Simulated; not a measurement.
The parent structure is CsSnI3 in the cubic perovskite structure (space group Pm-3m, No. 221; a = 6.271 Å). Axes: x, y, z lie along the cube axes.

Computed with PBE (plane waves to 420 eV, PAW, without spin-orbit coupling), earlier PAW set.

Strains are applied to the cell and any free atomic positions relax; under biaxial strain the out-of-plane vector relaxes too.

One change was made to it. Results:

The band gap shrinks by 0.02 eV (0.45 eV → 0.43 eV); the shortest interatomic distance drops by 0.0053 Å (3.136 Å → 3.130 Å).

**Question.** Which change produced these results?
A. isotropic strain −5.83 %
B. biaxial strain −1.65 %, plane normal [001], relaxed out of plane
C. biaxial strain −0.17 %, plane normal [001], relaxed out of plane

**Answer.** C, biaxial strain −0.17 %, plane normal [001], relaxed out of plane. For comparison, the band gap in the other runs: isotropic strain −5.83 % gives zero; biaxial strain −1.65 %, plane normal [001], relaxed out of plane gives 0.23 eV.

The mesh was chosen for an insulator and is coarse for the gapless case. With I present, leaving out spin-orbit coupling can change the band edges. Whether these cells are dynamically stable was not tested. The final runs are not spin-polarised. Many cubic perovskites are stable only at high temperature; tilts and polar distortions were not tested. A zero or small gap of CsSnI3 under isotropic strain −5.83 % and CsSnI3 under biaxial strain −1.65 %, plane normal [001], relaxed out of plane can be the functional's error rather than a property of the material.

The program is a first-principles code.
